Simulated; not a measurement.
```xyz
16
Lattice="4.1093 4.0962 4.1093 -4.1093 4.0962 -4.1093 -4.1093 -4.0962 4.1093" Properties=species:S:1:pos:R:3 pbc="T T T"
Sc    -4.1093     0.0000     0.0000
Zr     0.0000     0.0000     0.0000
Sc     0.0000     0.0000     4.1093
Zr     0.0000     4.0962     0.0000
Al    -2.0546     0.0000     2.0546
Al    -2.0546     4.0962    -2.0546
Al    -2.0546     4.0962     2.0546
Al     2.0546     4.0962     2.0546
Al    -4.1093     2.0481     2.0424
Al     0.0000     2.0481     2.0669
Al    -4.1093    -2.0481     2.0424
Al    -4.1093     2.0481    -2.0424
Al    -2.0669     2.0481     0.0000
Al    -2.0424    -2.0481     4.1093
Al     2.0424     2.0481     4.1093
Al    -2.0424     2.0481     4.1093
```

The mixing enthalpy is taken against the end members in the Cu3Au (L1_2) type type (which need not be the stable form of Al3Sc and Al3Zr), relaxed in the same cell and mesh.

Computed with PBE (plane waves to 420 eV, PAW). Scalar-relativistic, without spin–orbit coupling. Its k-point mesh 6×6×6, Fermi–Dirac width 0.05 eV.

Give the composition and order of this alloy cell, and its volume, bond lengths and mixing enthalpy.

A 16-atom cell of (Sc,Zr)Al3 started in the Cu3Au (L1_2) type structure, site fractions Sc 0.500, Zr 0.500, short-range order -0.33 in the first shell of the mixed sites (0 is random, a negative value favours unlike neighbours), space group P4/mmm at the end, an ordered arrangement that its symmetry holds.
The volume per atom is 17.29 Å³ and the Al–Sc bonds is 2.897 Å on average, from 2.892 to 2.906 (24). The Al–Zr bonds is 2.908 Å on average, from 2.906 to 2.910 (24), the mixing enthalpy per site of the mixed sublattice is -41 meV and the departure of the mean lattice parameter from Vegard's line is under 0.15 %, inside the noise of the relaxations.
